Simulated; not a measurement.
Start from CdSe in the wurtzite structure (space group P6_3mc, No. 186).

```yaml
crystal:
  lattice:
    - [4.33999, 0.00000, 0.00000]
    - [-2.17000, 3.75854, 0.00000]
    - [0.00000, 0.00000, 7.07803]
  atoms:
    - { symbol: Cd, position: [0.66667, 0.33333, 0.00056] }
    - { symbol: Cd, position: [0.33333, 0.66667, 0.50056] }
    - { symbol: Se, position: [0.66667, 0.33333, 0.62464] }
    - { symbol: Se, position: [0.33333, 0.66667, 0.12464] }
```

Calculations: r2SCAN/PAW, no spin-orbit coupling.

One change was made to it. Results:

```json
[
 {"quantity": "band gap", "base": "1.11 eV", "after": "zero"},
 {"quantity": "volume per atom", "base": "28.86 Å³", "after": "24.27 Å³"}
]
```

Q: What was done to the base?
(A) Cd → Si
(B) Se → W
(C) Se → Rh

A: B, Se → W. For comparison, the volume per atom in the other runs: Se → Rh gives 23.35 Å³; Cd → Si gives 26.51 Å³.

Spin-orbit coupling, missing from the scalar runs, can matter with W. Stability against distortions was not tested. As relaxed here, CdW, CdRh and SiSe are hypothetical phases, not in the database extracts checked. All final runs are without spin polarisation. CdW (to P6_3/mmc), CdRh (to P6_3/mmc) and SiSe changed shape or symmetry markedly on relaxing and may have left the parent's structure type. CdRh has a high density of states at the Fermi level and may be magnetic at this level. The zero or small gap of SiSe can change with the level of theory.
